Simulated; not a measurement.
C on the 1x1 (100) surface of rock-salt TiN (cut with top plane N + Ti), one in a 2x1 cell, energies for each (18.0 Å²). Energies are against an atom of graphite, without zero-point or thermal terms; each row is named by its start.

Host crystal: rock-salt TiN, a metal or without a clear band gap (PBE).

The numbers are results of PBE (plane waves to 420 eV, PAW), not measurements.

Slab: 17 atoms, 6.5 Å thick at the start under the adsorbate (thin: gaps and levels are the slab's own); k 5x10x1, smearing 0.1 eV, dipole-corrected; 8 atoms held, the rest relaxed; each run with such symmetry as its start has; spin only in the two runs from top sites (a dash under moment marks a run without spin, where a moment was not tried), no spin-orbit, no U, no dispersion correction.

A negative adsorption energy means that the adsorbate is more stable on the surface than in its reference. Starts that drift may end in the same place. Heights count from the host atoms within 0.3 Å of the top one.

```json
[
 {"starting site": "top N (the adsorbate paired with a surface N atom)", "E_ads (eV)": "2.51", "height (Å)": "1.14", "nearest host atom (Å)": "N 1.33", "bonded to": "N + 4 Ti", "Δ work function (eV)": "2.27", "lateral drift (Å)": "0.0", "moment (μB)": "0.0"},
 {"starting site": "top Ti", "E_ads (eV)": "5.46", "height (Å)": "2.14", "nearest host atom (Å)": "Ti 1.95", "bonded to": "Ti", "Δ work function (eV)": "2.69", "lateral drift (Å)": "0.0", "moment (μB)": "1.7"},
 {"starting site": "hollow N-N-Ti-Ti", "E_ads (eV)": "4.46", "height (Å)": "1.33", "nearest host atom (Å)": "Ti 1.98", "bonded to": "2 Ti", "Δ work function (eV)": "2.15", "lateral drift (Å)": "0.0", "moment (μB)": "–"},
 {"starting site": "bridge N-Ti (span 2.1 Å) (the adsorbate paired with a surface N atom)", "E_ads (eV)": "2.51", "height (Å)": "1.14", "nearest host atom (Å)": "N 1.33", "bonded to": "N + 4 Ti", "Δ work function (eV)": "2.27", "lateral drift (Å)": "1.1", "moment (μB)": "–"}
]
```
